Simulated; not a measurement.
Start from HgS in the zinc blende structure (space group F-43m, No. 216).

```
CELL_PARAMETERS angstrom
      0.00000     2.90597     2.90597
      2.90597     0.00000     2.90597
      2.90597     2.90597     0.00000
ATOMIC_POSITIONS crystal
  Hg 0.00000 0.00000 0.00000
  S  0.25000 0.25000 0.25000
```

Cartesian axes are those of the cell as printed.

The values are results of DFT with LDA, PAW potentials and a 420 eV plane-wave cutoff, scalar-relativistic without spin-orbit coupling, not measurements.

Strains are applied to the cell and any free atomic positions relax; under biaxial strain the out-of-plane vector relaxes too.

One change was made to it. Results:

The pressure (mean of the normal stresses, compression positive) is nearly the same (0.0 GPa before, -0.1 GPa after); the energy stays essentially unchanged; the shortest interatomic distance hardly moves (2.517 Å before, 2.518 Å after).

Question: Which of these changes matches the shifts?
A. biaxial strain +2.50 %, plane normal [001], relaxed out of plane
B. biaxial strain −2.50 %, plane normal [001], relaxed out of plane
C. biaxial strain +1.50 %, plane normal [001], relaxed out of plane
D. biaxial strain +0.50 %, plane normal [001], relaxed out of plane

Answer: D, biaxial strain +0.50 %, plane normal [001], relaxed out of plane. For comparison, the energy relative to the base in the other runs: biaxial strain +1.50 %, plane normal [001], relaxed out of plane gives +1.4 meV/atom; biaxial strain −2.50 %, plane normal [001], relaxed out of plane gives +4.3 meV/atom; biaxial strain +2.50 %, plane normal [001], relaxed out of plane gives +4.0 meV/atom.

The mesh was chosen for an insulator and is coarse for the gapless case. No phonon test of stability was made. All final runs are without spin polarisation.
